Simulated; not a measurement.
## Step by step: formation energy of BP (Pnma) from the elements

Consider the formation energy of BP (Pnma) from the elements. Reaction: B (R-3m) + P (black phosphorus) → BP (Pnma). A negative value means that the right-hand side lies lower. The value is per atom of the solid.

BP (Pnma), 8 atoms in the cell; this is a structure built by hand that this text hasn't matched to a measured one. Conventional cell: a = 6.2049 Å, b = 3.2140 Å, c = 5.3631 Å, α = β = γ = 90.00°.

The program with PAW potentials; structures come from PBE+D3(BJ) relaxations, nuclei static, no net charge. The program runs with its default PAW set. Other levels take these structures. The lattices are those relaxed with PBE+D3(BJ), so at other levels the solids can be strained, which adds to the spread.

Total energies of the cells in eV, at zero smearing width. They compare only within one column; the weights balance every element.

```
cell                  atoms  weight    r2SCAN+D4          LDA
--------------------  -----  ------  -----------  -----------
BP (Pnma)                 8      +3  -3665.30560  -3504.12203
B (R-3m)                 12      −1  -1879.72173  -1797.26837
P (black phosphorus)      4      −3  -3037.10579  -2903.83067
```

r2SCAN+D4: 3 × (-3665.30560) − (-1879.72173) − 3 × (-3037.10579) = -4.878 eV; dividing by 24 atoms gives -0.20 eV/atom.

LDA: 3 × (-3504.12203) − (-1797.26837) − 3 × (-2903.83067) = -3.606 eV; dividing by 24 atoms gives -0.15 eV/atom.

What follows from the r2SCAN+D4 value: A formula unit of BP has 2 atoms, so it forms with -0.2032 × 2 = -0.406 eV, or -39.2 kJ/mol at 96.485 kJ/mol per eV.
